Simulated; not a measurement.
**How the formation enthalpy of SnGe (model structure, started from the litharge type, P4/nmm, No. 129, 4 atoms in the cell) moves with the method**

No measured value is used here. The enthalpies are static-lattice values at 0 K, against β-Sn (white tin) and diamond-type Ge at the same level.

```csv
level (code),value (eV/atom)
PBE,0.162
PBEsol,0.149
PBE-D3(BJ),0.148
```

Density-functional levels without +SOC have no spin–orbit coupling, which shifts binding energies of heavy elements. PBE-D3(BJ): a distance lies near a switch of the dispersion term, which can move the cell. Each level is taken at its own relaxed cell. The program's density-functional and Hartree–Fock values are scalar-relativistic unless marked +SOC, with PAW data made under PBE.

A model structure was made by putting elements into a prototype or built by hand; it is no filed structure, need not be a known phase, and can be a saddle point held by its symmetry.

The program is a first-principles code.
